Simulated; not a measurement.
Start from AlAs in the zinc blende structure (space group F-43m, No. 216; a = 5.677 Å). Axes: x, y, z lie along the cube axes.

All numbers come from r2SCAN (PAW; 500 eV plane waves; no spin-orbit coupling), earlier PAW set.

Modification: uniaxial strain ε_xx = −1.28 %, all other strain components held at zero; the atoms relax in the strained cell.

Q: Predict the stress tensor and what it implies for the stiffness.

A: Stress of the strained cell less that of the base (GPa, compression positive):
```
   1.51    0.00    0.00
   0.00    0.75    0.00
   0.00    0.00    0.75
```

Then −Δσ_ii/ε with ε = -0.0128 gives secant stiffness values (nonlinear terms included at this strain): C11 ≈ 118 GPa, C12 ≈ 58 GPa and C13 ≈ 58 GPa.

Whether these cells are dynamically stable was not tested.
